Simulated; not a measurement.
Start from CsPbBr3 in the cubic perovskite structure (space group Pm-3m, No. 221; a = 6.003 Å). Axes: x, y, z lie along the cube axes.

Computed with Kohn–Sham DFT with the PBE functional, run with PAW and 420 eV plane waves, spin-orbit coupling left out.

Strains are applied to the cell and any free atomic positions relax; under biaxial strain the out-of-plane vector relaxes too.

One change was made to it. Results:

```tsv
quantity	base	after
hole mass	0.18 mₑ (at R)	0.20 mₑ out of plane, 0.18 mₑ in plane (at R)
band gap	1.78 eV	1.74 eV
volume per atom	43.26 Å³	43.97 Å³
```

Problem. Which of these changes matches the shifts?
A) isotropic strain −3.49 %
B) biaxial strain −0.70 %, plane normal [001], relaxed out of plane
C) isotropic strain +3.38 %
D) biaxial strain +2.29 %, plane normal [111], relaxed out of plane

Solution. D, biaxial strain +2.29 %, plane normal [111], relaxed out of plane. For comparison, the band gap in the other runs: isotropic strain +3.38 % gives 2.06 eV; isotropic strain −3.49 % gives 1.35 eV; biaxial strain −0.70 %, plane normal [001], relaxed out of plane gives 1.70 eV.

Spin-orbit coupling, missing from the scalar runs, can matter with Pb. Effective masses come from finite differences of ±0.01 Å⁻¹. No phonon test of stability was made. Many cubic perovskites are stable only at high temperature; tilts and polar distortions were not tested. This is not the structure that CsPbBr3 has at room temperature and ambient pressure.
